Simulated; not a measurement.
System: Ga-vacancy pair (Ga on one host Ti site, one O site vacant) in tetragonal SrTiO3 (charge state +1). Level of theory: PBE, PAW (plane waves to 420 eV).

Cell of 80 host sites held at the relaxed PBE lattice; one k-point at (0.250, 0.250, 0.250); Fermi-Dirac width 0.01 eV, spin-restricted; finite-size errors left in. Static, classical nuclei. The charge state is imposed; whether it is stable for some Fermi level was not computed. Forms of the defect that were not tried may lie lower. The start lies 0.12 eV above the lowest site run (PBE).

Barriers: single points on a 2×2×2 k-point mesh shifted by half a step at the bands' geometries.

The step: a nearby O atom hops onto the vacant site (Ga-vacancy distance between ideal sites 1.97 Å throughout). Atoms about the jump, Cartesian Å from the middle of the jump, before and after:

```tsv
atom	x0	y0	z0	x1	y1	z1
O1	-0.61	0.64	-0.90	0.61	-0.64	0.90
Ga2	-0.83	0.87	1.05	-0.75	0.74	1.13
Sr3	-0.79	-2.09	-0.94	-0.73	-2.13	-0.96
Sr4	2.08	0.78	-0.97	2.11	0.74	-0.96
O5	0.82	1.98	1.03	0.61	2.09	0.87
O6	-2.10	-0.62	1.03	-2.12	-0.63	0.85
O7	0.79	-0.51	-2.93	0.58	-0.62	-2.68
O8	1.96	-1.88	-0.90	2.06	-2.11	-0.91
Ti9	-0.71	0.67	-2.88	-0.75	0.75	-3.04
Ti10	2.18	-2.14	1.07	2.02	-2.02	0.96
```

### Question
Predict the transition state.

### Answer

```tsv
atom	x	y	z
O1	0.04	-0.07	-0.17
Ga2	-0.85	0.84	1.08
Sr3	-0.75	-2.14	-1.00
Sr4	2.10	0.74	-1.00
O5	0.69	2.22	1.18
O6	-2.35	-0.53	1.13
O7	0.71	-0.53	-2.91
O8	2.08	-2.05	-0.97
Ti9	-0.71	0.68	-3.07
Ti10	2.14	-2.12	1.02
```
It lies 0.52 eV above the start and 0.64 eV above the end. The saddle point's order was not checked.
